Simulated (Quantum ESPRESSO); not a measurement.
**A self-consistent single point of Mg₂CoN₂ (C2/m, 10 atoms in the cell) with Quantum ESPRESSO**

Computed with LDA (PZ), GBRV 1.5 ultrasoft (LDA) pseudopotentials (plane waves; Quantum ESPRESSO).

This input was run:

```fortran
&control
   calculation = 'scf'
   prefix = 'mg2con2'
   outdir = './out'
   pseudo_dir = './'
   tprnfor = .true.
   tstress = .true.
/
&system
   ibrav = 0
   celldm(1) = 10.33420990
   nat = 10
   ntyp = 3
   ecutwfc = 50
   ecutrho = 400
   occupations = 'smearing'
   smearing = 'mp'
   degauss = 0.0147
   nspin = 2
   starting_magnetization(2) = 0.176
/
&electrons
   conv_thr = 1e-10
   mixing_beta = 0.4
/
ATOMIC_SPECIES
Mg    24.3050  mg_lda_v1.4.uspp.F.UPF
Co    58.9332  co_lda_v1.2.uspp.F.UPF
N     14.0070  n_lda_v1.2.uspp.F.UPF
ATOMIC_POSITIONS crystal
Mg    0.32105000    0.32105000    0.41009000
Mg    0.67895000    0.67895000    0.58991000
Mg    0.96919000    0.96919000    0.25256000
Mg    0.03081000    0.03081000    0.74744000
Co    0.62678000    0.62678000    0.11923000
Co    0.37322000    0.37322000    0.88077000
N     0.81877000    0.81877000    0.39448000
N     0.18123000    0.18123000    0.60552000
N     0.52503000    0.52503000    0.78714000
N     0.47497000    0.47497000    0.21286000
K_POINTS automatic
5 5 4  0 0 0
CELL_PARAMETERS alat
   0.92022618    -0.39138699     0.00000000
   0.92022618     0.39138699     0.00000000
  -0.55608185     0.00000000     0.99948006
```

Output, abridged:

```
     Message from routine setup:
     using ibrav=0 with symmetry is DISCOURAGED, use correct ibrav instead
     G-vector sticks info
     --------------------
     sticks:   dense  smooth     PW     G-vecs:    dense   smooth      PW
     Sum        2441    1233    363               107369    37987    6267

     bravais-lattice index     =            0
     lattice parameter (alat)  =      10.3342  a.u.
     unit-cell volume          =     794.5787 (a.u.)^3
     number of atoms/cell      =           10
     number of atomic types    =            3
     number of electrons       =        94.00
     number of Kohn-Sham states=           56
     kinetic-energy cutoff     =      50.0000  Ry
     charge density cutoff     =     400.0000  Ry
     scf convergence threshold =      1.0E-10
     mixing beta               =       0.4000
     number of iterations used =            8  plain     mixing
     Exchange-correlation= SLA  PZ   NOGX NOGC
                           (   1   1   0   0   0   0   0)

     crystal axes: (cart. coord. in units of alat)
               a(1) = (   0.920226  -0.391387   0.000000 )
               a(2) = (   0.920226   0.391387   0.000000 )
               a(3) = (  -0.556082   0.000000   0.999480 )

     reciprocal axes: (cart. coord. in units 2 pi/alat)
               b(1) = (  0.543345 -1.277508  0.302301 )
               b(2) = (  0.543345  1.277508  0.302301 )
               b(3) = ( -0.000000  0.000000  1.000520 )

     ./mg_lda_v1.4.uspp.F.UPF
     Pseudo is Ultrasoft, Zval = 10.0
     Using radial grid of  821 points,  7 beta functions with:
     Q(r) pseudized with  8 coefficients,  rinner =    1.200   1.200   1.200
                                                       1.200   1.200

     ./co_lda_v1.2.uspp.F.UPF
     Pseudo is Ultrasoft + core correction, Zval = 17.0
     Using radial grid of  863 points,  6 beta functions with:
   [... lines left out ...]
         3        Mg     tau(   3) = (   1.6433040   0.0000000   0.2524287  )
         4        Mg     tau(   4) = (  -0.3589335   0.0000000   0.7470514  )
         5        Co     tau(   5) = (   1.0872571   0.0000000   0.1191680  )
         6        Co     tau(   6) = (   0.1971134   0.0000000   0.8803121  )
         7        N      tau(   7) = (   1.2875440   0.0000000   0.3942749  )
         8        N      tau(   8) = (  -0.0031735   0.0000000   0.6052052  )
         9        N      tau(   9) = (   0.5285784   0.0000000   0.7867307  )
        10        N      tau(  10) = (   0.7557921   0.0000000   0.2127493  )

     number of k points=    33  Methfessel-Paxton smearing, width (Ry)=  0.0147
                       cart. coord. in units 2pi/alat
        k(    1) = (   0.0000000   0.0000000   0.0000000), wk =   0.0100000
        k(    2) = (   0.0000000   0.0000000   0.2501301), wk =   0.0200000
        k(    3) = (   0.0000000   0.0000000  -0.5002601), wk =   0.0100000
   [... 30 lines left out ...]

     Dense  grid:   107369 G-vectors     FFT dimensions: (  72,  72,  75)

     Smooth grid:    37987 G-vectors     FFT dimensions: (  48,  48,  54)

     Initial potential from superposition of free atoms

     starting charge      90.7992, renormalised to      94.0000
     Self-consistent Calculation

     iteration #  1     ecut=    50.00 Ry     beta= 0.40
     Davidson diagonalization with overlap
     ethr =  1.00E-02,  avg # of iterations =  4.0

     total energy              =   -1168.81724200 Ry
     estimated scf accuracy    <      20.26694035 Ry

     total magnetization       =     4.08 Bohr mag/cell
     absolute magnetization    =     4.57 Bohr mag/cell

     iteration #  2     ecut=    50.00 Ry     beta= 0.40
     Davidson diagonalization with overlap
     ethr =  1.00E-02,  avg # of iterations =  3.0

     total energy              =   -1174.93925982 Ry
     estimated scf accuracy    <      48.62120107 Ry

     total magnetization       =     0.32 Bohr mag/cell
     absolute magnetization    =     0.42 Bohr mag/cell

     iteration #  3     ecut=    50.00 Ry     beta= 0.40
     Davidson diagonalization with overlap
     ethr =  1.00E-02,  avg # of iterations =  2.0

     total energy              =   -1177.57336296 Ry
     estimated scf accuracy    <       5.07557487 Ry

   [... lines left out ...]
     ethr =  4.42E-13,  avg # of iterations =  2.8

     total energy              =   -1177.91415074 Ry
     estimated scf accuracy    <          3.3E-10 Ry

     total magnetization       =     2.06 Bohr mag/cell
     absolute magnetization    =     2.30 Bohr mag/cell

     iteration # 18     ecut=    50.00 Ry     beta= 0.40
     Davidson diagonalization with overlap
     ethr =  3.53E-13,  avg # of iterations =  1.5

     Magnetic moment per site  (integrated on atomic sphere of radius R)
     atom   1 (R=0.158)  charge=  8.1587  magn=  0.0013
     atom   2 (R=0.158)  charge=  8.1587  magn=  0.0013
     atom   3 (R=0.158)  charge=  8.1680  magn=  0.0028
     atom   4 (R=0.158)  charge=  8.1680  magn=  0.0028
     atom   5 (R=0.137)  charge= 13.8742  magn=  0.7719
     atom   6 (R=0.137)  charge= 13.8742  magn=  0.7719
     atom   7 (R=0.137)  charge=  3.7800  magn=  0.0770
     atom   8 (R=0.137)  charge=  3.7800  magn=  0.0770
     atom   9 (R=0.137)  charge=  3.7699  magn=  0.0793
     atom  10 (R=0.137)  charge=  3.7699  magn=  0.0793
     End of self-consistent calculation

 ------ SPIN UP ------------

          k = 0.0000 0.0000 0.0000 (  4751 PWs)   bands (ev):

   -85.6860 -85.6498 -64.8762 -64.8733 -64.7910 -64.7886 -49.8205 -49.6930
   -49.5127 -49.4178 -48.8819 -48.8547 -32.3670 -32.3317 -32.3219 -32.3172
   -32.3004 -32.2953 -32.2801 -32.2757 -32.2443 -32.2297 -32.1940 -32.1804
    -6.0589  -4.9906  -4.1282  -3.8485   2.8766   3.7045   4.2671   4.3486
     4.5141   4.7256   5.3152   5.6073   5.8171   5.8507   6.3248   6.9790
     6.9842   7.3090   7.4365   7.5771   7.8443   8.5626   8.9698   8.9886
    10.1546  10.8344  10.8437  13.0108  14.5540  15.0501  15.6038  15.6977

          k = 0.0000 0.0000 0.2501 (  4748 PWs)   bands (ev):

   -85.6860 -85.6498 -64.8761 -64.8733 -64.7910 -64.7886 -49.8205 -49.6931
   -49.5127 -49.4178 -48.8819 -48.8547 -32.3657 -32.3326 -32.3222 -32.3169
   -32.3003 -32.2954 -32.2802 -32.2759 -32.2443 -32.2297 -32.1940 -32.1804
    -5.9026  -5.1155  -4.2844  -3.8077   3.2096   3.7221   4.3557   4.4277
     4.6917   4.7751   5.1149   5.4413   5.4569   6.0305   6.0810   6.6077
     7.0209   7.2346   7.6194   7.6277   8.0908   8.6313   8.9869   9.2089
     9.9021  10.5988  11.5145  13.1621  14.0635  14.9021  14.9451  15.5523

   [... 31 blocks of this kind left out ...]

 ------ SPIN DOWN ----------

          k = 0.0000 0.0000 0.0000 (  4751 PWs)   bands (ev):

   -84.6284 -84.5910 -64.8742 -64.8713 -64.7900 -64.7877 -48.8444 -48.6984
   -48.5688 -48.4841 -47.7813 -47.7527 -32.3664 -32.3314 -32.3208 -32.3163
   -32.2949 -32.2898 -32.2805 -32.2762 -32.2434 -32.2287 -32.1910 -32.1775
    -5.9241  -4.8265  -3.9810  -3.7021   3.0361   3.9081   4.4657   4.5909
     4.8208   5.1056   5.6369   5.8539   6.0259   6.0903   6.5818   7.2036
     7.2256   7.8457   7.9476   8.4276   8.5659   9.4143   9.4414   9.8007
    10.6651  11.2383  11.3201  13.2205  14.6119  15.1025  15.7211  15.9543

          k = 0.0000 0.0000 0.2501 (  4748 PWs)   bands (ev):

   -84.6284 -84.5910 -64.8741 -64.8714 -64.7900 -64.7877 -48.8444 -48.6984
   -48.5688 -48.4841 -47.7813 -47.7527 -32.3651 -32.3323 -32.3212 -32.3161
   [... lines left out ...]
     the Fermi energy is     9.4247 ev
!    total energy              =   -1177.91415074 Ry
   [... lines left out ...]

     total magnetization       =     2.06 Bohr mag/cell
     absolute magnetization    =     2.30 Bohr mag/cell

     convergence has been achieved in  18 iterations

     Forces acting on atoms (cartesian axes, Ry/au):

     atom    1 type  1   force =     0.00105164    0.00000000    0.00541256
     atom    2 type  1   force =    -0.00105164    0.00000000   -0.00541256
     atom    3 type  1   force =    -0.00330400    0.00000000    0.00680792
     atom    4 type  1   force =     0.00330400    0.00000000   -0.00680792
     atom    5 type  2   force =    -0.01241808    0.00000000    0.00296904
     atom    6 type  2   force =     0.01241808    0.00000000   -0.00296904
     atom    7 type  3   force =    -0.00907115    0.00000000   -0.01401550
     atom    8 type  3   force =     0.00907115    0.00000000    0.01401550
     atom    9 type  3   force =    -0.01818311    0.00000000    0.02609839
     atom   10 type  3   force =     0.01818311    0.00000000   -0.02609839

     Total force =     0.055519     Total SCF correction =     0.000008

          total   stress  (Ry/bohr**3)                   (kbar)     P=      -89.81
  -0.00061866   0.00000000  -0.00005104          -91.01        0.00       -7.51
  -0.00000000  -0.00049169   0.00000000           -0.00      -72.33        0.00
  -0.00005104   0.00000000  -0.00072125           -7.51        0.00     -106.10

   JOB DONE.
```

The run converged in 18 iterations.

The starting cell comes from a database of computed structures (which also holds hypothetical and non-ambient phases and stackings), without a prior relaxation at this level. The magnetic order is the one reached from the typed start; others were not searched systematically. With a pressure of about -9 GPa the cell is away from its equilibrium volume at this level.

Cost on one core of a shared machine: roughly 10 min.
